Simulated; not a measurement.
CdSe: response to strain and stress

Start from CdSe in the zinc blende structure (space group F-43m, No. 216; a = 6.133 Å). Axes: x, y, z lie along the cube axes.

Atoms relax in every strained cell; under biaxial strain the out-of-plane vector relaxes, under stress the whole cell.

Calculations: r2SCAN (PAW; 500 eV plane waves; spin-orbit coupling left out).

Notes on the quantities. electron mass: principal values; a single figure stands where they are equal or nearly so.

| case | band gap | volume per atom | space group | electron mass | pressure |
|---|---|---|---|---|---|
| base | 1.04 eV | 28.84 Å³ | F-43m (No. 216) | 0.093 mₑ | 0.1 kbar |
| biaxial strain −4.63 %, plane normal [001] | 0.94 eV | 27.91 Å³ | I-4m2 (No. 119) | 0.088, 0.088, 0.10 mₑ | 15.1 kbar |
| biaxial strain +3.82 %, plane normal [110] | 0.71 eV | 30.02 Å³ | Imm2 (No. 44) | 0.084, 0.085, 0.092 mₑ | -19.8 kbar |
| isotropic strain −0.59 % | 1.08 eV | 28.33 Å³ | F-43m (No. 216) | 0.095 mₑ | 9.6 kbar |
| isotropic strain +0.56 % | 1.00 eV | 29.33 Å³ | F-43m (No. 216) | 0.091 mₑ | -8.3 kbar |
| isotropic strain +1.24 % | 0.96 eV | 29.93 Å³ | F-43m (No. 216) | 0.089 mₑ | -17.5 kbar |
| uniaxial strain ε_zz = +0.70 % | 1.02 eV | 29.04 Å³ | I-4m2 (No. 119) | 0.092 mₑ | -3.5 kbar |
| 2 GPa uniaxial compression along x | 0.76 eV | 27.89 Å³ | I-4m2 (No. 119) | 0.078, 0.095, 0.095 mₑ | – |
| shear ε_xz = −2.31 % | 0.92 eV | 28.82 Å³ | Imm2 (No. 44) | – | -0.2 kbar |
| 0.5 GPa uniaxial tension along z | 1.00 eV | 28.93 Å³ | I-4m2 (No. 119) | 0.091 mₑ | – |

A biaxial case was relaxed in a doubled cell and then solved in the primitive one. Effective masses come from finite differences of ±0.01 Å⁻¹. Each relaxation kept the symmetry that the starting cell has under the applied strain or stress; stability was not tested. The cell may lie outside the range where this phase exists.
